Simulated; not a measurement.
Start from KTaO₃ in the cubic perovskite structure (space group Pm-3m, No. 221).

```
CELL_PARAMETERS angstrom
      3.99013     0.00000     0.00000
      0.00000     3.99013     0.00000
      0.00000     0.00000     3.99013
ATOMIC_POSITIONS crystal
  K  0.00000 0.00000 0.00000
  Ta 0.50000 0.50000 0.50000
  O  0.00000 0.50000 0.50000
  O  0.50000 0.50000 0.00000
  O  0.50000 0.00000 0.50000
```

The other end (x = 1) is KTaS₃ in the cubic perovskite structure (space group Pm-3m, No. 221; a hypothetical phase, not in the database extracts checked): 22.69 Å³/atom, gap zero; this end may not be an ambient phase.

All numbers come from Kohn–Sham DFT with the r2SCAN functional, run with PAW and 500 eV plane waves, no spin-orbit coupling.

For the base:

The shortest interatomic distance comes out as 1.995 Å.

The change: a fraction x = 0.667 of the O sites is given to S, ordered in a cell of 10 atoms (starting symmetry Amm2) and fully relaxed.

Tabulated Pauling electronegativity and covalent radius: O 3.44, 0.66 Å; S 2.58, 1.05 Å.

Starting cell:

```
CELL_PARAMETERS angstrom
     -4.59187     0.00000     0.00000
      0.00000    -4.59187    -4.59187
      0.00000    -4.59187     4.59187
ATOMIC_POSITIONS crystal
  K  0.00000 0.00000 0.00000
  K  0.00000 0.50000 0.50000
  Ta 0.50000 0.50000 0.00000
  Ta 0.50000 0.00000 0.50000
  S  0.00000 0.50000 0.00000
  O  0.00000 0.00000 0.50000
  S  0.50000 0.75000 0.75000
  O  0.50000 0.25000 0.25000
  S  0.50000 0.75000 0.25000
  S  0.50000 0.25000 0.75000
```

### Question
What does the calculation give for the deviation of the volume from the linear after the change?

### Answer
The deviation of the volume from the linear (Vegard-type) interpolation is +11.1 %.

### Question
Predict the new shortest interatomic distance.

### Answer
The shortest interatomic distance decreases by 0.240 Å to 1.755 Å.

Each cell is one ordered arrangement of few atoms, which overstates ordering effects compared with a random alloy. Spin-orbit coupling, missing from the scalar runs, can matter with Ta. Whether these cells are dynamically stable was not tested. All final runs are without spin polarisation. Under x(S) = 0.667, 10 atoms, Amm2 the cell changed shape so far that it is another structure.
